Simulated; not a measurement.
A structure of (BaSnO3)4/(LaScO3)4 cubic perovskite (001) superlattice on BaSnO3 -3.0% (LaScO3 held in this type, which need not be the stable form; untilted, as the cell's symmetry holds it, where a distortion can lie lower) off equilibrium:

```
CELL_PARAMETERS angstrom
      4.05074     0.00000     0.00000
      0.00000     4.05074     0.00000
      0.00000     0.00000    33.36422
ATOMIC_POSITIONS crystal
  Ba 0.00000 0.00000 0.00000
  O  0.50000 0.50000 0.00000
  Sn 0.50000 0.50000 0.06390
  O  0.50000 0.00000 0.06390
  O  0.00000 0.50000 0.06390
  Ba 0.00000 0.00000 0.12779
  O  0.50000 0.50000 0.12779
  Sn 0.50000 0.50000 0.19169
  O  0.50000 0.00000 0.19169
  O  0.00000 0.50000 0.19169
  Ba 0.00000 0.00000 0.25559
  O  0.50000 0.50000 0.25559
  Sn 0.50000 0.50000 0.31948
  O  0.50000 0.00000 0.31948
  O  0.00000 0.50000 0.31948
  Ba 0.00000 0.00000 0.38338
  O  0.50000 0.50000 0.38338
  Sn 0.50000 0.50000 0.44728
  O  0.50000 0.00000 0.44728
  O  0.00000 0.50000 0.44728
  La 0.00000 0.00000 0.50978
  O  0.50000 0.50000 0.50978
  Sc 0.50000 0.50000 0.57088
  O  0.50000 0.00000 0.57088
  O  0.00000 0.50000 0.57088
  La 0.00000 0.00000 0.63198
  O  0.50000 0.50000 0.63198
  Sc 0.50000 0.50000 0.69309
  O  0.50000 0.00000 0.69309
  O  0.00000 0.50000 0.69309
  La 0.00000 0.00000 0.75419
  O  0.50000 0.50000 0.75419
  Sc 0.50000 0.50000 0.81529
  O  0.50000 0.00000 0.81529
  O  0.00000 0.50000 0.81529
  La 0.00000 0.00000 0.87640
  O  0.50000 0.50000 0.87640
  Sc 0.50000 0.50000 0.93750
  O  0.50000 0.00000 0.93750
  O  0.00000 0.50000 0.93750
```

Level of theory: PBE (plane waves to 420 eV, PAW). Spin–orbit coupling is left out. Its k-point mesh 9×9×1, Fermi–Dirac width 0.05 eV.

Task: What forces act on the atoms (eV/Å, in the order given), and what is the pressure?

Result: 
```
atom     Fx     Fy      Fz
----  -----  -----  ------
Ba1   0.000  0.000  -0.197
O2    0.000  0.000   1.275
Sn3   0.000  0.000  -0.968
O4    0.000  0.000   0.351
O5    0.000  0.000   0.351
Ba6   0.000  0.000  -0.532
O7    0.000  0.000   0.671
Sn8   0.000  0.000  -0.913
O9    0.000  0.000   0.399
O10   0.000  0.000   0.399
Ba11  0.000  0.000  -0.625
O12   0.000  0.000   0.647
Sn13  0.000  0.000  -1.254
O14   0.000  0.000   0.576
O15   0.000  0.000   0.576
Ba16  0.000  0.000  -1.117
O17   0.000  0.000   0.821
Sn18  0.000  0.000  -1.621
O19   0.000  0.000   1.175
O20   0.000  0.000   1.175
La21  0.000  0.000   0.911
O22   0.000  0.000  -1.248
Sc23  0.000  0.000   1.148
O24   0.000  0.000  -0.568
O25   0.000  0.000  -0.568
La26  0.000  0.000   1.074
O27   0.000  0.000  -0.951
Sc28  0.000  0.000   0.976
O29   0.000  0.000  -0.600
O30   0.000  0.000  -0.600
La31  0.000  0.000   1.110
O32   0.000  0.000  -0.867
Sc33  0.000  0.000   0.946
O34   0.000  0.000  -0.608
O35   0.000  0.000  -0.608
La36  0.000  0.000   1.208
O37   0.000  0.000  -0.672
Sc38  0.000  0.000   1.204
O39   0.000  0.000  -1.239
O40   0.000  0.000  -1.239
```

Pressure: 4.90 GPa.
